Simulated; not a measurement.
Start of a relaxation of (Al,Lu)N alloy cell AlLuN2 (wurtzite start), prepared with a machine-learned potential:

```yaml
crystal:
  lattice:
    - [-3.45942, -0.04845, -5.09454]
    - [3.44671, -0.00770, -5.08772]
    - [3.41797, -6.06659, -0.02753]
  atoms:
    - { symbol: Al, position: [0.91588, 0.60057, 0.33137] }
    - { symbol: Al, position: [0.42775, 0.06810, 0.34324] }
    - { symbol: Lu, position: [0.93826, 0.61048, 0.83467] }
    - { symbol: Lu, position: [0.42487, 0.06711, 0.84418] }
    - { symbol: Lu, position: [0.85384, 0.18367, 0.16918] }
    - { symbol: Al, position: [0.33883, 0.65150, 0.18195] }
    - { symbol: Lu, position: [0.83197, 0.20261, 0.64731] }
    - { symbol: Al, position: [0.33042, 0.65889, 0.65539] }
    - { symbol: N, position: [0.69819, 0.44809, 0.30478] }
    - { symbol: N, position: [0.25937, 0.85680, 0.34990] }
    - { symbol: N, position: [0.68316, 0.42395, 0.81705] }
    - { symbol: N, position: [0.22043, 0.82750, 0.84986] }
    - { symbol: N, position: [0.15778, 0.44611, 0.20448] }
    - { symbol: N, position: [0.65264, 0.96227, 0.19772] }
    - { symbol: N, position: [0.12867, 0.47608, 0.63510] }
    - { symbol: N, position: [0.61794, 0.99625, 0.63383] }
```

Calculation: PBE (plane waves to 420 eV, PAW). Spin–orbit coupling is left out. Its k-point mesh 5×5×4, Fermi–Dirac width 0.01 eV.

Held fixed: nothing of the cell; free forces relaxed under 0.03 eV/Å.

Question: What does it relax into, and how much energy is released?

Answer: The energy falls by 0.051 eV, and the end has space group P1.

```yaml
crystal:
  lattice:
    - [-3.46574, -0.05346, -5.07761]
    - [3.45856, 0.03481, -5.07500]
    - [3.38515, -6.05513, -0.00699]
  atoms:
    - { symbol: Al, position: [0.91811, 0.59864, 0.33178] }
    - { symbol: Al, position: [0.42988, 0.06585, 0.34349] }
    - { symbol: Lu, position: [0.93499, 0.61489, 0.83269] }
    - { symbol: Lu, position: [0.42296, 0.07708, 0.84237] }
    - { symbol: Lu, position: [0.85660, 0.18299, 0.16907] }
    - { symbol: Al, position: [0.34284, 0.64988, 0.18198] }
    - { symbol: Lu, position: [0.82986, 0.20202, 0.64584] }
    - { symbol: Al, position: [0.33319, 0.65931, 0.65746] }
    - { symbol: N, position: [0.70051, 0.44402, 0.30669] }
    - { symbol: N, position: [0.25820, 0.85619, 0.35098] }
    - { symbol: N, position: [0.68345, 0.41715, 0.81981] }
    - { symbol: N, position: [0.21407, 0.83861, 0.84830] }
    - { symbol: N, position: [0.15985, 0.44311, 0.20115] }
    - { symbol: N, position: [0.65366, 0.95899, 0.19568] }
    - { symbol: N, position: [0.12640, 0.47722, 0.63643] }
    - { symbol: N, position: [0.61543, 0.99405, 0.63629] }
```
